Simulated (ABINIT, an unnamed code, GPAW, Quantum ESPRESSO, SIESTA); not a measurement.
# NbIr (P4/mmm, 2 atoms in the cell) computed with different codes at matched settings

Self-consistent single point.

```xyz
2
Lattice="2.8782 0.0000 0.0000 0.0000 2.8782 0.0000 0.0000 0.0000 3.8742" Properties=species:S:1:pos:R:3 pbc="T T T"
Nb     1.4391     1.4391     1.9371
Ir     0.0000     0.0000     0.0000
```

Shared settings, as the unnamed code writes them: kpoints.mp_grid.grid = 4 4 3; scf.occupations.method = fermi_dirac; scf.occupations.width = 0.0073 Ry. Potentials and cutoffs stand in the table.

```csv
code,model,pressure (GPa),cutoff
SIESTA,"LDA PW92, numerical atomic orbitals DZP, PseudoDojo LDA standard norm-conserving potentials (rewritten from UPF to PSML)",-13.76,grid 350 Ry
ABINIT,"LDA (PW92), norm-conserving pseudopotentials (PseudoDojo nc-sr-04 LDA standard)",-13.25,41 Ha
Quantum ESPRESSO,"LDA (PW92), PseudoDojo standard norm-conserving (LDA) pseudopotentials",-13.23,85 Ry
GPAW,"LDA (Perdew-Wang 92), GPAW PAW datasets LDA (gpaw-data 1.0.1)",-14.72,550 eV
unnamed code,"LDA (PW92), PAW files made with PBE",-13.17,default
```

On the unnamed code's run: spin-orbit coupling is off. Spin polarisation is off.

The spread over the programs that give each value: pressure within 1.55 GPa.

SIESTA uses small atom-centred bases, whose incompleteness enters pressures, forces and empty levels differently from a plane-wave cutoff. The unnamed code's pressure is given at a fixed set of plane waves, as the other plane-wave codes print theirs. In the pressure, GPAW (by 1.48) lies more than 1 GPa from the median of the plane-wave programs.

On the base mesh (9 9 7) the same programs gave: the unnamed code pressure -12.68 GPa; Quantum ESPRESSO pressure -12.73 GPa; ABINIT pressure -12.76 GPa; GPAW pressure -14.21 GPa; SIESTA pressure -13.31 GPa.

The values differ from the base mesh's, so the mesh still matters here: the table compares the programs at equal settings.

The starting cell comes from a database of computed structures (which also holds hypothetical and non-ambient phases and stackings), without a prior relaxation at this level.

Left out of this page: Elk and FLEUR (not drawn, or without a comparable value).

Keys are those of the unnamed code.
